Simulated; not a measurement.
Start from MoSe₂ in the 2H-MoS2 type structure (space group P6_3/mmc, No. 194; a = 3.228 Å, c = 12.347 Å; layered, stacked along the Cartesian z axis). Axes: x lies along a and z along c of the hexagonal cell.

It is then changed as follows: uniaxial strain ε_zz = +4.87 %, all other strain components held at zero, atoms relaxed at fixed cell.

Levels (PAW): PBEsol-D3(BJ) (420 eV, without spin-orbit coupling); r2SCAN (500 eV, spin-orbit coupling left out); HSE06 (420 eV, no spin-orbit coupling).

One geometry, relaxed with PBEsol-D3(BJ), under each level:

| level | band gap | lowest conduction level above the VBM at special points |
|---|---|---|
| PBEsol-D3(BJ) | 0.83 eV | K 1.46 eV; H 1.46 eV; M 1.87 eV; L 1.89 eV |
| r2SCAN | 0.99 eV | K 1.55 eV; H 1.56 eV; M 1.97 eV; L 1.99 eV |
| HSE06 | … | … |

Give the withheld HSE06 results, with the conduction levels at K, H, M and Γ (L is not listed for HSE06).


- HSE06, band gap: 1.36 eV
- HSE06, lowest conduction level above the VBM at special points: K 1.96 eV; H 1.97 eV; M 2.47 eV; Γ 3.46 eV

Single points use the geometry relaxed with PBEsol-D3(BJ). HSE06 was sampled on its mesh, a few special points and the semilocal edge points, so its gap is an upper bound. Whether these cells are dynamically stable was not tested.
